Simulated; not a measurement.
We look at the energy of one spin order of Ni(HO)2 (P-3m1) over another. The value is E(A) − E(B), in meV per atom.

A: Ni(HO)2 (P-3m1), 10 atoms in the cell; this is a cell whose start was taken from, or built on, an entry of a structure database, and that this text hasn't matched to a measured one; spin state with PBE: moments up on 1 and down on 1 atoms, net moment 0.0 μB a cell, k-point mesh 12×12×4 on the run's own vectors.
```
CELL_PARAMETERS angstrom
      3.15192     0.00000     0.00000
     -1.57596     2.72964     0.00000
      0.00000     0.00000     8.88255
ATOMIC_POSITIONS crystal
  Ni 0.00000 0.00000 0.00000
  H  0.33333 0.66667 0.27813
  H  0.66667 0.33333 0.22187
  O  0.33333 0.66667 0.38774
  O  0.66667 0.33333 0.11226
  Ni 0.00000 0.00000 0.50000
  H  0.33333 0.66667 0.77813
  H  0.66667 0.33333 0.72187
  O  0.33333 0.66667 0.88774
  O  0.66667 0.33333 0.61226
```
Directions of the spins with PBE, in the order of the atoms (0 for none): + 0 0 0 0 - 0 0 0 0.

B: Ni(HO)2 (P-3m1), 5 atoms in the cell; this is a cell whose start was taken from, or built on, an entry of a structure database, and that this text hasn't matched to a measured one; spin state with PBE: net moment 2.0 μB a cell, k-point mesh 12×12×8 on the run's own vectors.
```
CELL_PARAMETERS angstrom
      3.15267     0.00000     0.00000
     -1.57633     2.73029     0.00000
      0.00000     0.00000     4.44875
ATOMIC_POSITIONS crystal
  Ni 0.00000 0.00000 0.00000
  H  0.33333 0.66667 0.55709
  H  0.66667 0.33333 0.44291
  O  0.33333 0.66667 0.77591
  O  0.66667 0.33333 0.22409
```

Plane-wave PAW calculations with the program, its default PAW set, cutoff 420 eV. The structures are at rest with PBE+D3(BJ); other levels are single points on them. HSE06 runs on coarser k-point meshes, mended by the PBE difference between the two meshes. Neutral cells; Fermi-Dirac smearing of at most 0.05 eV in the solids, energies taken to zero width. The lattices are those relaxed with PBE+D3(BJ), so at other levels the solids can be strained, which adds to the spread. A dispersion term (D3(BJ), or D4 for r2SCAN) was computed beside these levels and is taken off wherever the name lacks it. Nuclei at rest; no vibrational terms. No structure search was made; lower ones may exist. No Hubbard U is applied. No search over spin orders was made beyond those shown.

Levels: PBE, LDA, PBEsol, RPBE, HSE06.

Problem. Say for each level which of the two is the more stable.

Solution. too close to call: PBE (-1), LDA (-2), PBEsol (-1), RPBE (0), HSE06 (0) (values in meV/atom; within 4 meV/atom of zero counts as too close to call). The levels shown span only 2 meV/atom, too little to tell them apart.
